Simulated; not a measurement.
A calculation on antifluorite Na2Te returned lattice constant a 7.249 Å, bulk modulus 20.1 GPa, band gap 1.78 eV.

Task: Which level of theory produced these numbers?
(A) r²SCAN+SOC
(B) LDA
(C) PBEsol+SOC
(D) Hartree–Fock

Result: C, PBEsol+SOC

The others give: r²SCAN+SOC 7.279 Å, 20.6 GPa, 2.44 eV; Hartree–Fock 7.476 Å, 18.0 GPa, 7.93 eV; LDA 7.112 Å, 22.9 GPa, 2.06 eV.

Unless a cell is named, each level is at its own relaxed cell (Hartree–Fock 34.81, LDA 29.98, PBEsol+SOC 31.74, r²SCAN+SOC 32.14 Å³/atom).

Spin–orbit coupling is included only where a level's name says +SOC; with heavier elements it mostly lowers gaps and can invert bands. Density-functional gaps are differences of (generalised) Kohn–Sham levels.

The program's density-functional and Hartree–Fock values are scalar-relativistic unless marked +SOC, with PAW data made under PBE.
